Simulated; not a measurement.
Functionals compared on the (100) surface of spinel ZnGa2O4 in its 1x1 cell (cut with top plane Zn, bottom plane Zn), relaxed from an ideal cut (the real face may reconstruct), outermost plane spacing 0.96 Å in the ideal cut (one of several cuts of this face), with 1 Zn a cell over the bulk's ratio, in the program (plane waves, PAW). The structure was relaxed with PBE; the other rows are single points on it, each with its references at the same level. Cutoff 420 eV (500 eV for r2SCAN). The ionisation potential is the depth of the bulk valence edge below the vacuum level, lined up by the potential in the slab's middle; this Zn-rich slab is itself metallic, with filled states well above that edge.

Set-up: 36 atoms, Ga10O20Zn6, 10.6 Å thick at the start; mesh 5x5x1; 0.025 eV smearing; dipole correction on; all atoms relaxed; held to the start's symmetry, so lower structures may exist; no spin (in PBE a spin-polarised start ends no clearly lower), no spin-orbit, no U. The slab shows no gap over 0.04 eV on its mesh. These notes are the PBE run's.

```
functional  work function of the top face (eV)  ionisation potential (eV)           rough cost of the single point
----------  ----------------------------------  -------------------------  ---------------------------------------
PBE                                       3.84                       6.71                                        –
LDA                                       4.17                       7.01  about 2.4 core-minutes (a rough figure)
PBEsol                                    3.89                       6.73                 roughly 2.4 core-minutes
RPBE                                      3.70                       6.62          around 2.5 core-minutes (rough)
r2SCAN                                    3.94                       7.23                   roughly 5 core-minutes
```

The program is a code for electronic structure.
